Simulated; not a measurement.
## A computed series for AlP: alloy series

Start from AlP in the zinc blende structure (space group F-43m, No. 216; a = 5.471 Å).

The other end (x = 1) is LuP in the zinc blende structure (space group F-43m, No. 216; a hypothetical phase, not in the database extracts checked): 28.19 Å³/atom, gap 1.54 eV; this end may not be an ambient phase.

Lu replaces a fraction x of Al; each row is one arrangement (x, atoms in the cell, starting space group or random), fully relaxed.

All numbers come from DFT with PBEsol, PAW potentials and a 420 eV plane-wave cutoff, without spin-orbit coupling.

Notes on the quantities. mixing energy: against an end that may be hypothetical; bowing parameter b of this ordering: Eg = [1−x] Eg[0] + x Eg[1] − b x [1−x].

| case | electron mass | mixing energy | bowing parameter b of this ordering | density |
|---|---|---|---|---|
| base | 0.77 mₑ along k, 0.24 mₑ across (at X) | – | – | 2.35 g/cm³ |
| x(Lu) = 0.25, 8 atoms, I-42m | 0.68 mₑ along c, 0.31 mₑ across (at Γ) | … | 0.3 eV | 3.54 g/cm³ |
| x(Lu) = 0.25, 8 atoms, P-43m | 0.57 mₑ along k, 0.31 mₑ across (off the special points) | +89 meV/atom | -1.2 eV | 3.53 g/cm³ |
| x(Lu) = 0.667, 6 atoms, I-4m2 | 0.76 mₑ along k, 0.32 mₑ across (at M) | +76 meV/atom | 2.7 eV | 5.11 g/cm³ |
| x(Lu) = 0.75, 8 atoms, P-4m2 | … | +61 meV/atom | 2.9 eV | 5.37 g/cm³ |
| x(Lu) = 0.75, 8 atoms, P-43m | 0.37 mₑ (at Γ) | +78 meV/atom | 3.2 eV | 5.35 g/cm³ |
| x(Lu) = 0.75, 8 atoms, I-42m | – | +64 meV/atom | 1.1 eV | 5.36 g/cm³ |

Question: What belongs in the blanks?

Answer: 
- x(Lu) = 0.25, 8 atoms, I-42m, mixing energy: +69 meV/atom
- x(Lu) = 0.75, 8 atoms, P-4m2, electron mass: 0.90 mₑ along c, 0.38 mₑ across (at Γ)

Each cell is one ordered arrangement of few atoms, which overstates ordering effects compared with a random alloy. Masses are band curvatures over ±0.01 Å⁻¹ around the edge. Along k means along the line from Γ to the band edge. No phonon test of stability was made. k-point labels follow each cell's own Brillouin zone.
